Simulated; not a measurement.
Base system: a 12-atom supercell of MoTe2 in the 2H-MoS2 type structure (space group P6_3/mmc, No. 194; a = 3.497 Å, c = 13.696 Å; layered, stacked along the Cartesian z axis) at its relaxed geometry.

(Cell as relaxed with PBE-D3(BJ).)

Levels (PAW): PBE-D3(BJ) (420 eV, spin-orbit coupling left out); r2SCAN+rVV10 (500 eV, no spin-orbit coupling).

Each level relaxes its own structure.

Now apply this change: a neutral Mo interstitial (started 2.58 Å from the nearest host atom in the PBE-D3(BJ) cell, 2.69 Å in the r2SCAN+rVV10 cell), atoms relaxed at fixed cell, starting from a slightly rattled geometry.

```csv
quantity,PBE-D3(BJ),r2SCAN+rVV10
largest displacement of a host atom from its site in the perfect cell,0.34 Å,0.21 Å
final site of the added atom,6 Te at 2.66–2.72 Å (octahedral),6 Te at 2.78 Å (octahedral)
pressure,2.3 GPa,1.9 GPa
```

PBE-D3(BJ)'s largest displacement of a host atom from its site in the perfect cell lies 0.136 Å above r2SCAN+rVV10's; both put the added atom in an octahedral site with 6 Te neighbours, with shorter Mo–Te distances under PBE-D3(BJ); PBE-D3(BJ)'s pressure lies 0.4 GPa above r2SCAN+rVV10's. Neither level is exact; r2SCAN+rVV10 is the comparison here, not a measurement.

The magnetic state is the one reached from the starting moments; the real material's order can differ, and small cells can't hold many antiferromagnetic ones. The cell is small, so the values are those of an ordered compound at a high defect concentration; dilute-limit values will differ. A case with no gap was solved on a k-mesh chosen for an insulator, which is coarse for it. Seeded moments were not kept for Mo interstitial (started 2.58 Å from the nearest host atom). The program warned that a D3 coordination switch lies within reach, so dispersion energies are less smooth here.
